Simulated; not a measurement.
Input:

```
HfC
1.0
    3.32186     0.00000     0.00000
    0.00000     3.32186     0.00000
    1.66093    -1.66093     2.31638
Hf C
1 1
Cartesian
  0.00000   0.00000   0.00000
  1.66093   1.66093   0.00000
```

No spin polarisation.

All numbers come from an electronic-structure code, PBE, PAW, cutoff 420 eV, no SOC. k-mesh 21×21×21 (Γ-centred); smearing 0.1 eV (Fermi–Dirac).

Estimate the band gap.

Zero.

What is the computed mean in-plane stress (compression positive)?

-5.3 GPa.

The cells carry an imposed strain or load. Whether these cells are dynamically stable was not tested. All final runs are without spin polarisation. The cell was made from HfC in the rock salt structure (space group Fm-3m, No. 225) by this change: biaxial strain +1.00 %, plane normal [001], relaxed out of plane.
